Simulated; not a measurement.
# Rh, response to strain

The parent structure is Rh in the fcc (Cu type) structure (space group Fm-3m, No. 225; a = 3.832 Å; relaxed with 0.1 eV smearing). Axes: x, y, z lie along the cube axes.

Strains are applied to the cell and any free atomic positions relax; under stress the whole cell relaxes.

Method: PBE, scalar-relativistic without spin-orbit coupling.

Notes on the quantities. energy relative to the base: free energy F.

| change | shortest interatomic distance | energy relative to the base | space group |
|---|---|---|---|
| base | 2.710 Å | 0 meV/atom | Fm-3m (No. 225) |
| isotropic strain −2.08 % | 2.653 Å | +48 meV/atom | Fm-3m (No. 225) |
| uniaxial strain ε_zz = +2.20 % | 2.710 Å | +8.2 meV/atom | I4/mmm (No. 139) |
| uniaxial stress, 0.5 GPa compression along z | 2.708 Å | 0.0 meV/atom | I4/mmm (No. 139) |

Beyond what the load breaks, stability against distortions was not tested. All final runs are without spin polarisation. Rh lies near a magnetic instability that expansion can trigger; it was not tested.
